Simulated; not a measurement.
Consider the energy change on adding O to slab B from O2 (gas). Reaction: cell B + 1/2 O2 (gas) → cell A. Negative: the products are lower in energy.

Cell A: a slab of ZrC (rock salt, Fm-3m) cut along (100), 49 atoms, square cell of 6.66 Å (44.4 Å²), symmetry P4mm within 0.02 Å, 13.9 Å thick under 16 Å of vacuum, in-plane vectors held at the crystal's; planes from bottom to top: Zr4C4 × 6 | O, its two faces unlike (dipole correction applied); added, foreign or displaced atoms, above the top plane: O bound to 1 Zr at 1.81 Å; against B it holds O more, on a cell with eight atoms a plane; spin state with PBE: run without spin, k-point mesh 3×3×1.
```yaml
crystal:
  lattice:
    - [6.65970, 0.00000, 0.00000]
    - [0.00000, 6.65970, 0.00000]
    - [0.00000, 0.00000, 29.72124]
  atoms:
    - { symbol: Zr, position: [0.00002, 0.99998, 0.27214] }
    - { symbol: C, position: [0.25000, 0.25000, 0.26930] }
    - { symbol: Zr, position: [0.25000, 0.25000, 0.34926] }
    - { symbol: C, position: [0.00003, 0.99997, 0.34725] }
    - { symbol: Zr, position: [0.00027, 0.99973, 0.42780] }
    - { symbol: C, position: [0.25000, 0.25000, 0.42684] }
    - { symbol: Zr, position: [0.25000, 0.25000, 0.50674] }
    - { symbol: C, position: [0.00084, 0.99916, 0.50628] }
    - { symbol: Zr, position: [0.99687, 0.00313, 0.58575] }
    - { symbol: C, position: [0.25000, 0.25000, 0.58699] }
    - { symbol: Zr, position: [0.25000, 0.25000, 0.66375] }
    - { symbol: C, position: [0.00647, 0.99353, 0.66307] }
    - { symbol: Zr, position: [0.00002, 0.50002, 0.27214] }
    - { symbol: C, position: [0.25000, 0.75000, 0.26932] }
    - { symbol: Zr, position: [0.25000, 0.75000, 0.34934] }
    - { symbol: C, position: [0.00003, 0.50003, 0.34725] }
    - { symbol: Zr, position: [0.00027, 0.50027, 0.42780] }
    - { symbol: C, position: [0.25000, 0.75000, 0.42636] }
    - { symbol: Zr, position: [0.25000, 0.75000, 0.50715] }
    - { symbol: C, position: [0.00084, 0.50084, 0.50628] }
    - { symbol: Zr, position: [0.99687, 0.49687, 0.58575] }
    - { symbol: C, position: [0.25000, 0.75000, 0.58518] }
    - { symbol: Zr, position: [0.25000, 0.75000, 0.66125] }
    - { symbol: C, position: [0.00647, 0.50647, 0.66307] }
    - { symbol: Zr, position: [0.49998, 0.99998, 0.27214] }
    - { symbol: C, position: [0.75000, 0.25000, 0.26936] }
    - { symbol: Zr, position: [0.75000, 0.25000, 0.34924] }
    - { symbol: C, position: [0.49997, 0.99997, 0.34725] }
    - { symbol: Zr, position: [0.49973, 0.99973, 0.42780] }
    - { symbol: C, position: [0.75000, 0.25000, 0.42638] }
    - { symbol: Zr, position: [0.75000, 0.25000, 0.50620] }
    - { symbol: C, position: [0.49916, 0.99916, 0.50628] }
    - { symbol: Zr, position: [0.50313, 0.00313, 0.58575] }
    - { symbol: C, position: [0.75000, 0.25000, 0.58206] }
    - { symbol: Zr, position: [0.75000, 0.25000, 0.67484] }
    - { symbol: C, position: [0.49353, 0.99353, 0.66307] }
    - { symbol: Zr, position: [0.49998, 0.50002, 0.27214] }
    - { symbol: C, position: [0.75000, 0.75000, 0.26930] }
    - { symbol: Zr, position: [0.75000, 0.75000, 0.34926] }
    - { symbol: C, position: [0.49997, 0.50003, 0.34725] }
    - { symbol: Zr, position: [0.49973, 0.50027, 0.42780] }
    - { symbol: C, position: [0.75000, 0.75000, 0.42684] }
    - { symbol: Zr, position: [0.75000, 0.75000, 0.50674] }
    - { symbol: C, position: [0.49916, 0.50084, 0.50628] }
    - { symbol: Zr, position: [0.50313, 0.49687, 0.58575] }
    - { symbol: C, position: [0.75000, 0.75000, 0.58699] }
    - { symbol: Zr, position: [0.75000, 0.75000, 0.66375] }
    - { symbol: C, position: [0.49353, 0.50647, 0.66307] }
    - { symbol: O, position: [0.75000, 0.25000, 0.73587] }
```

Cell B: a slab of ZrC (rock salt, Fm-3m) cut along (100), 48 atoms, square cell of 6.66 Å (44.4 Å²), symmetry P4/nmm within 0.02 Å, 11.7 Å thick under 16 Å of vacuum, in-plane vectors held at the crystal's; planes from bottom to top: Zr4C4 × 6; all atoms within 0.5 Å of the crystal's sites, so no reconstruction; spin state with PBE: run without spin, k-point mesh 3×3×1.

Reference: an isolated O2 molecule (triplet) in a box of 11 × 11 × 13 Å.

Plane-wave PAW calculations with the program, its default PAW set, cutoff 420 eV, 500 eV for r2SCAN. The structures are at rest with PBE, within the held lattices; other levels are single points on them. Neutral cells; Fermi-Dirac smearing of at most 0.05 eV in the solids, energies taken to zero width. The lattices are those relaxed with PBE, so at other levels the solids can be strained, which adds to the spread. Larger cells are relaxed from a start prepared with the learned potential CHGNet, on a coarser mesh till forces fall under 0.03 eV/Å, which some starts already meet. A dispersion term (D3(BJ), or D4 for r2SCAN) was computed beside these levels and is taken off wherever the name lacks it. The PAW files were made for PBE and serve at the other functionals too. Space groups of crystals are read within 0.01 Å. Static lattices, no vibrational contributions. The structures are the rest points that the relaxations reached, not proven lowest. Values are for these cell sizes. Cell A has symmetry P4mm within 0.02 Å and got no random move, so less symmetric positions, which may lie lower, weren't tried.

Q: Estimate the value that PBE returns for this input.

A: 0.01 eV, for cell B + 1/2 O2 (gas) → cell A.

Q: List the value at the remaining levels and say how far they part.

A: 
| Method | value (eV) | less PBE |
|---|---|---|
| r2SCAN | 0.03 | 0.02 |

The levels shown span only 0.02 eV, too little to tell them apart.
